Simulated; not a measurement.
Cell of (CdS)4/(CdSe)5 zinc blende (111) superlattice on CdSe (CdS and CdSe held in this type, which need not be the stable form), relaxed at this level with a, b, angles of the cell held:

```yaml
crystal:
  lattice:
    - [4.38128, 0.00000, 0.00000]
    - [-2.19064, 3.79430, 0.00000]
    - [0.00000, 0.00000, 31.10776]
  atoms:
    - { symbol: Cd, position: [0.00000, 0.00000, 0.99976] }
    - { symbol: S, position: [0.00000, 0.00000, 0.08236] }
    - { symbol: Cd, position: [0.33333, 0.66667, 0.10596] }
    - { symbol: S, position: [0.33333, 0.66667, 0.18861] }
    - { symbol: Cd, position: [0.66667, 0.33333, 0.21216] }
    - { symbol: S, position: [0.66667, 0.33333, 0.29482] }
    - { symbol: Cd, position: [0.00000, 0.00000, 0.31838] }
    - { symbol: S, position: [0.00000, 0.00000, 0.40105] }
    - { symbol: Cd, position: [0.33333, 0.66667, 0.42450] }
    - { symbol: Se, position: [0.33333, 0.66667, 0.51083] }
    - { symbol: Cd, position: [0.66667, 0.33333, 0.53958] }
    - { symbol: Se, position: [0.66667, 0.33333, 0.62582] }
    - { symbol: Cd, position: [0.00000, 0.00000, 0.65463] }
    - { symbol: Se, position: [0.00000, 0.00000, 0.74084] }
    - { symbol: Cd, position: [0.33333, 0.66667, 0.76961] }
    - { symbol: Se, position: [0.33333, 0.66667, 0.85583] }
    - { symbol: Cd, position: [0.66667, 0.33333, 0.88459] }
    - { symbol: Se, position: [0.66667, 0.33333, 0.97083] }
```

The numbers are results of PBE (plane waves to 420 eV, PAW), not measurements. Scalar-relativistic, without spin–orbit coupling. Its k-point mesh 6×6×1, Fermi–Dirac width 0.01 eV.

### Question
Give the plane-averaged electrostatic potential energy of an electron along the normal (the smooth PAW potential), about its mean over the cell.

### Answer
```tsv
z (Å)	V (eV)
0.000	-3.14
0.576	0.45
1.008	3.56
1.584	4.21
2.160	-0.79
2.592	-4.46
3.168	-4.61
3.744	-0.53
4.177	2.70
4.753	4.49
5.185	2.25
5.761	-3.43
6.337	-5.37
6.769	-2.39
7.345	1.67
7.921	4.49
8.353	3.44
8.929	-2.25
9.505	-5.62
9.937	-3.38
10.513	0.63
11.089	4.25
11.521	4.15
12.097	-1.02
12.530	-4.63
13.106	-4.42
13.682	-0.28
14.114	2.98
14.690	4.64
15.266	1.51
15.698	-0.53
16.274	-4.00
16.850	-2.78
17.282	-0.10
17.858	3.93
18.434	4.27
18.866	1.35
19.442	-1.49
19.874	-4.09
20.450	-2.64
21.027	1.08
21.459	4.01
22.035	4.17
22.611	0.48
23.043	-1.65
23.619	-4.46
24.195	-1.65
24.627	1.25
25.203	4.48
25.779	3.13
26.211	0.37
26.787	-2.80
27.219	-4.46
27.795	-1.51
28.371	2.55
28.803	4.53
29.380	2.97
29.956	-0.29
30.388	-2.90
30.964	-3.99
```
